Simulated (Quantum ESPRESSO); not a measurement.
# Several settings converged on a (001) slab of ZrS (cut from a parent of space group no. 129; 4 atoms in the cell)

```
ZrS
1.0
    3.59850     0.00000     0.00000
    0.00000     3.59850     0.00000
    0.00000     0.00000    17.55890
Zr S
2 2
Direct
  0.00000   0.50000   0.60134
  0.50000   0.00000   0.39866
  0.00000   0.50000   0.43665
  0.50000   0.00000   0.56335
```

Base method: PBEsol, PseudoDojo standard norm-conserving (PBESOL) pseudopotentials (plane waves; Quantum ESPRESSO).

Base settings: ecutwfc = 70 Ry; occupations = smearing; smearing = fermi-dirac; degauss = 0.0073499 Ry; mixing_mode = local-TF; potentials = {Zr: Zr.upf, S: S.upf}; K_POINTS = automatic 4 4 1 0 0 0; conv_thr = 1e-10 Ry; mixing_beta = 0.3.

The count of work is k-points × plane waves × bands × iterations; it is no time. Core times come from one kind of shared machine, to one figure; runs under 30 s give none.

**The vacuum**

The mesh stays at the base's, so the ladder's end is converged at best in this setting alone.

Only quantities that move along the ladder and can be compared are tabulated.

| vacuum between outermost atoms (Å) | free energy less the last step's (meV/atom) | largest difference of a force vector from the last step's (eV/Å) | count of work / last |
|---|---|---|---|
| 3.0 | -687.40 | 1.692 | 0.071 |
| 5.0 | -201.41 | 0.711 | 0.19 |
| 14.0 | -0.02 | 0.000 | 0.38 |
| 30.0 | 0.00 | 0.000 | 1.0 |

Smallest vacuum between outermost atoms (Å) that holds the free energy within 2 meV/atom of the last step, with all finer ones: 14.0, at 0.38 of the last step's count of work; the step before is off by 200 meV/atom.

Smallest vacuum between outermost atoms (Å) that holds the forces within 0.02 eV/Å of the last step, with all finer ones: 14.0, at 0.38 of the last step's count of work; the step before is off by 0.71 eV/Å.

**The k-point mesh**

Only quantities that move along the ladder and can be compared are tabulated.

```tsv
K_POINTS	free energy less the last step's (meV/atom)	largest difference of a force vector from the last step's (eV/Å)	count of work / last	core time / last (rough)
automatic 2 2 1 0 0 0	-38.54	1.029	0.087	0.1
automatic 4 4 1 0 0 0	14.64	0.038	0.16	0.2
automatic 5 5 1 0 0 0	-9.24	0.076	0.13	0.2
automatic 17 17 1 0 0 0	0.00	0.000	1.0	1
```

Coarsest K_POINTS that holds the forces within 0.02 eV/Å: not settled: the last two steps still differ by 0.076 eV/Å, over half the tolerance, so the ladder does not show it.

Coarsest K_POINTS that holds the free energy within 5 meV/atom: not settled: the last two steps still differ by 9.2 meV/atom, over half the tolerance, so the ladder does not show it.

On the base run: the starting cell comes from a database of computed structures (which also holds hypothetical and non-ambient phases and stackings), without a prior relaxation at this level. The slab is cut from that crystal, and its faces are unrelaxed. Its lattice was rescaled by up to half a per cent. Spin polarisation is off, though cut faces can carry moments; the slab shows no gap. In the base run, forces exceed 1 eV/Å. Without a gap this mesh is coarse (it stands for a supercell whose shortest in-plane vector is 14 Å).
